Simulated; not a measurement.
We consider antifluorite Rb2S, described by r²SCANh (plane waves, PAW).

Numerical settings: plane-wave cutoff 520 eV, 6×6×6 k mesh, Fermi–Dirac smearing 0.01 eV, scalar-relativistic PAW data made under PBE.

Pressure at four volumes; x = ln(V/38.962 Å³). One pressure is withheld.

```
V (Å³/atom)        x  P (GPa)
-----------  -------  -------
37.014       -0.0513    1.017
38.962        0.0000   -0.004
39.936        0.0247   -0.419
40.910        0.0488        ?
```

### Question
Pass a parabola P(x) through the three rows shown, estimate the bulk modulus and its pressure derivative near zero pressure, and predict the withheld pressure.

### Answer
Slopes between the rows: (-0.004 − (1.017))/(0.0000 − (-0.0513)) = -19.90 and (-0.419 − (-0.004))/(0.0247 − (0.0000)) = -16.80 GPa. Their difference over the span 0.0760 is c = 3.10/0.0760 = 40.8 GPa, so P(x) = 1.017 + (-19.90)(x − (-0.0513)) + 40.8 (x − (-0.0513))(x − (0.0000)). At the middle row B = −dP/dx = −[-19.90 + 40.8 × 0.0513] = 17.8 GPa, and B′ = dB/dP = 2c/B = 4.6. At x = 0.0488 the parabola gives -0.776 GPa; the run gives -0.780 GPa. The Birch–Murnaghan fit to the energies at all volumes has B0 = 17.8 GPa and B′ = 4.5.
